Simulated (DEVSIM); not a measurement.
Device: Schottky contact on p-type In0.49Ga0.51P, at 300 K.

```csv
layer (left to right),material,thickness (μm),Na (cm⁻³),τn (s),τp (s)
1,In0.49Ga0.51P,3.80,5.9e15,4.8e-9,4.8e-9
2,In0.49Ga0.51P,30.0,1.4e18,4.8e-9,4.8e-9
```

Left contact: Schottky, work function 4.8 eV, emission velocity 2.8e6 cm/s. Right contact: ohmic. Voltage is applied to the left contact. Recombination: SRH at mid-gap, radiative, Auger. Mobility is constant in doping.

Constants are typed, rounded textbook-type inputs, not results; the design itself was drawn at random and stands for no fabricated device. Values at 300 K.

```csv
parameter,In0.49Ga0.51P
gap (eV),1.89
affinity (eV),4
permittivity,11.8
Nc (cm⁻³),9e17
Nv (cm⁻³),1.3e19
μn (cm²/Vs),1500
μp (cm²/Vs),80
B (cm³/s),1e-10
Cn (cm⁶/s),3e-30
Cp (cm⁶/s),3e-30
```

Model (solved in DEVSIM): 1D drift-diffusion, Boltzmann statistics, complete ionisation; no tunnelling, impact ionisation, image-force lowering or self-heating. Metal contacts follow the ideal Schottky-Mott rule: no Fermi-level pinning, no interface dipoles.

Q: Give the dark reverse current.

A: 
```json
[
 {"V (V)": "0.10", "J (A/cm²)": "1.5e-12"},
 {"V (V)": "0.25", "J (A/cm²)": "1.6e-12"},
 {"V (V)": "0.50", "J (A/cm²)": "1.8e-12"},
 {"V (V)": "0.75", "J (A/cm²)": "1.9e-12"},
 {"V (V)": "1.00", "J (A/cm²)": "1.9e-12"},
 {"V (V)": "1.50", "J (A/cm²)": "2.1e-12"},
 {"V (V)": "2.00", "J (A/cm²)": "2.2e-12"},
 {"V (V)": "2.50", "J (A/cm²)": "2.3e-12"},
 {"V (V)": "3.25", "J (A/cm²)": "2.4e-12"},
 {"V (V)": "4.00", "J (A/cm²)": "2.5e-12"},
 {"V (V)": "5.00", "J (A/cm²)": "2.7e-12"}
]
```
